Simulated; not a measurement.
The starting structures come from a database of crystals and need not be the phases stable at ambient conditions.

**Evanescent states of CdCO3 (R-3c, not sure to be the ambient phase, 10 atoms a cell, 11.6 Å³ an atom) along the normal of (100)**

Method: r2SCAN (plane waves, PAW).

The gap is the functional's own, uncorrected, and κ follows it; spin-orbit coupling is left out.

Energies count from the valence-band top; κ is the least over a 6×2 mesh across the current.

```csv
E (eV),κ (1/Å),where
0.09,0.134,Γ
0.26,0.226,Γ
0.42,0.284,Γ
0.59,0.329,Γ
0.77,0.364,Γ
0.94,(withheld),Γ
1.10,(withheld),Γ
1.27,(withheld),Γ
1.45,(withheld),Γ
1.61,(withheld),Γ
1.78,(withheld),Γ
1.96,(withheld),Γ
2.12,(withheld),Γ
2.29,(withheld),Γ
2.46,(withheld),Γ
2.63,0.278,Γ
2.81,0.252,Γ
2.98,0.220,Γ
3.15,0.179,Γ
3.31,0.120,Γ
```

Some entries are withheld; supply them.


- 0.94, κ (1/Å): 0.394
- 1.10, κ (1/Å): 0.394
- 1.27, κ (1/Å): 0.388
- 1.45, κ (1/Å): 0.380
- 1.61, κ (1/Å): 0.372
- 1.78, κ (1/Å): 0.361
- 1.96, κ (1/Å): 0.349
- 2.12, κ (1/Å): 0.335
- 2.29, κ (1/Å): 0.319
- 2.46, κ (1/Å): 0.300
